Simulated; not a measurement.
## A computed series for BP: response to strain

The parent structure is BP in the zinc blende structure (space group F-43m, No. 216; a = 4.5484 Å). Axes: x, y, z lie along the cube axes.

Strains are applied to the cell and any free atomic positions relax; under biaxial strain the out-of-plane vector relaxes too.

All numbers come from PBE, PAW, 420 eV (spin-orbit coupling left out).

Notes on the quantities. energy relative to the base: free energy F.

```tsv
biaxial strain, plane normal [111], relaxed out of plane (%)	energy relative to the base (meV/atom)
0	0.0
0.42	0.6
0.83	2.2
1.25	?
1.67	8.7
2.08	13.3
2.5	19.0
```

### Question
Fit ΔE = Aε² + Bε³ (ε in %) to the rows shown and predict the withheld row.

### Answer
Least squares on the printed values gives A = 3.27 and B = -0.093 meV/atom (largest residual 0.0 meV/atom); this predicts 4.9 meV/atom, and the run gives 4.9 meV/atom, in agreement.

No phonon test of stability was made.
